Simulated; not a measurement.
Input and output of a self-consistent single point for a (001) slab of Sn (cut from a parent of space group no. 227; 4 atoms in the cell) (unnamed code).

Level of theory: PBE (plane waves, PAW; the unnamed code).

```yaml
crystal:
  lattice:
    - [4.63313, 0.00000, 0.00000]
    - [-4.63313, 4.63313, 0.00000]
    - [0.00000, 0.00000, 16.92750]
  atoms:
    - { symbol: Sn, position: [0.00000, 0.00000, 0.45148] }
    - { symbol: Sn, position: [0.50000, 0.00000, 0.35445] }
    - { symbol: Sn, position: [0.00000, 0.50000, 0.64555] }
    - { symbol: Sn, position: [0.50000, 0.50000, 0.54852] }
```

Reference input (self-consistent single point, DFT, PBE, plane waves, default PAW files): basis.ecutwfc = 420 eV; kpoints.mp_grid.grid = 10 10 1; hamiltonian.xc = pbe; hamiltonian.pseudopotentials = {kind: paw} (the program's default PAW files); scf.occupations.method = cold; scf.occupations.width = 0.2 eV. This run's input differs from it in these lines:

Unnamed-code input:
```diff
@@ -11,3 +11,3 @@
 basis:
-  ecutwfc: 420.0 eV
+  ecutwfc: 295.0 eV
 kpoints:
```

Output, abridged:

```
SCF iter   1: F=—  HF=-24094.391439 eV  |F-HF|=—  |Δ(HF+E_count)|=         —  Δρ=2.43e-3  dr2=6.29e-2  ethr=1.77e-3  ⟨swp⟩=6.6  Hψ=5444  notcnv=0
all-band conjugate gradients solve this SCF's bands
preconditioner: auto → LDOS
SCF iter   2: F=—  HF=-24094.378284 eV  |F-HF|=—  |Δ(HF+E_count)|=   1.32e-2  S|Δr|=    0.00e0  Δρ=1.03e-3  dr2=3.77e-3  ethr=1.12e-4  ⟨swp⟩=3.0  Hψ=2571  notcnv=0  defer=2
   [... lines left out ...]
SCF iter   5: F=—  HF=-24094.379235 eV  |F-HF|=—  |Δ(HF+E_count)|=   5.08e-5  S|Δr|=    0.00e0  Δρ=4.30e-5  dr2=8.40e-6  ethr=3.47e-7  ⟨swp⟩=2.0  Hψ=2048  notcnv=0  defer=2
SCF iter   6: F=—  HF=-24094.379312 eV  |F-HF|=—  |Δ(HF+E_count)|=   7.69e-5  S|Δr|=    0.00e0  Δρ=1.74e-5  dr2=1.24e-6  ethr=1.50e-8  ⟨swp⟩=2.0  Hψ=2225  notcnv=0  defer=2
SCF iter   7: F=-24094.379313 eV  HF=-24094.379312 eV  |F-HF|=1.48e-7  |Δ(HF+E_count)|=   9.57e-7  S|Δr|=    0.00e0  Δρ=4.31e-6  dr2=9.73e-8  ethr=1.79e-10  ⟨swp⟩=8.5  Hψ=6625  notcnv=0
SCF 1 converged in 7 iterations: F = -24094.379313 eV  dr2 = 9.73e-8
Stability not checked (fill_not_monotonic)
Free energy (F): -24094.379313 eV
Internal energy: -24094.406781 eV  (E = F + TS)
E sigma→0 (E₀):  -24094.388469 eV
Entropy (-TS):   0.027468 eV (6.867 meV/atom)
Fermi energy:    -0.001253 eV
--- Forces (eV/Å), atoms counted from 1 ---
  atom   1  Sn     0.00000000     0.00000000    -0.29737689
  atom   2  Sn     0.00000000     0.00000000    -0.14649077
  atom   3  Sn     0.00000000     0.00000000     0.14649077
  atom   4  Sn     0.00000000     0.00000000     0.29737689
--- Stress (GPa, compression-positive) ---
        0.320864       0.000000       0.000000
        0.000000       0.050594       0.000000
        0.000000       0.000000       0.529965
  P = ⅓ Tr σ = 0.3005 GPa (3.005 kbar)
  The stress holds the Pulay correction. Without it, at fixed plane waves, as pw.x and ABINIT print it: P = -0.6989 GPa
```

The run converged in 7 iterations. Against the reference run the free energy goes up by 49.4 meV/atom and the largest force moves little (0.301 to 0.297 eV/Å).

The starting cell comes from a database of computed structures (which also holds hypothetical and non-ambient phases and stackings), without a prior relaxation at this level. The slab is cut from that crystal, and its faces are unrelaxed. Its lattice was rescaled in the plane by a random factor within 2.5 % of one. The cutoff lies below the one recommended for these files.
